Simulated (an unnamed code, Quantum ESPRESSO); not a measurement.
**Code comparison for HgF (I4/mmm, 4 atoms in the cell)**

Self-consistent single point.

```xyz
4
Lattice="-1.7987 1.7987 5.4300 1.7987 -1.7987 5.4300 1.7987 1.7987 -5.4300" Properties=species:S:1:pos:R:3 pbc="T T T"
Hg     0.0000     0.0000     9.6058
Hg     0.0000     0.0000     1.2541
F      0.0000     0.0000     7.4733
F      0.0000     0.0000     3.3867
```

Shared settings, as the unnamed code writes them: kpoints.mp_grid.grid = 9 9 9; scf.occupations.method = fixed. Potentials and cutoffs stand in the table.

```csv
code,model,pressure (GPa),largest force (eV/Å),gap on the mesh (eV),cutoff
Quantum ESPRESSO,"LDA (PZ), GBRV 1.5 ultrasoft (LDA) pseudopotentials",-1.75,0.124,1.610,40 Ry
unnamed code,"LDA (PW92), PAW files made with PBE",-1.97,0.150,1.576,default
```

Size of the force on each atom (eV/Å): Sizes of forces hide their directions.

| code | Hg1 | Hg2 | F3 | F4 |
|---|---|---|---|---|
| Quantum ESPRESSO | 0.124 | 0.124 | 0.087 | 0.087 |
| unnamed code | 0.150 | 0.150 | 0.093 | 0.093 |

Gaps are read on the mesh.

On the unnamed code's run: spin-orbit coupling is off.

The spread over the programs that give each value: pressure within 0.22 GPa; largest force within 0.026 eV/Å; gap on the mesh within 0.034 eV.

The unnamed code's pressure is given at a fixed set of plane waves, as the other plane-wave codes print theirs; with its correction for the finite basis it is -1.63 GPa (the shift of 0.34 GPa shows how far the cutoff is from converged). The same LDA comes in different parametrisations, which differ slightly.

The starting cell comes from a database of computed structures (which also holds hypothetical and non-ambient phases and stackings), without a prior relaxation at this level. Its lattice was rescaled by a random factor within 2.5 % of one.

Keys are those of the unnamed code.
